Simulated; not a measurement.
monolayer 1T PtS2 under biaxial strain, atoms relaxed at each strain; no spin-orbit coupling. Depth of the valence edge below the vacuum level, read on the runs' k-meshes; the valley that forms the edge may change with strain.

Method: PBE (plane waves to 420 eV, PAW).

```
run   strain (%)  valence edge below vacuum (eV)
----  ----------  ------------------------------
-4 %          -4                            6.25
-2 %          -2                            6.34
+0 %           0                            6.36
+2 %           2                               ?
+4 %           4                            6.27
+6 %           6                            6.21
```

Q: Fit a straight line y = a·x + b by least squares to the 5 complete rows (x: strain (%); y: valence edge below vacuum (eV)).

A: the means are x̄ = 0.80 and ȳ = 6.2860; Σ(x − x̄)² = 68.800 and Σ(x − x̄)(y − ȳ) = -0.48400, so a = -0.007 and b = ȳ − a·x̄ = 6.292. The largest residual is 0.070. The slope isn't a steady shift of the edge with strain: the depth is largest near zero strain and falls under both compression and tension, so a straight line describes it poorly.

Q: What does the line predict for the withheld row, +2 %, and what did the calculation give?

A: the line gives 6.28; the calculation gave 6.33, a miss of 0.05. The line runs too low here because the depth follows a curve with its top near zero strain, which a straight line can't follow.
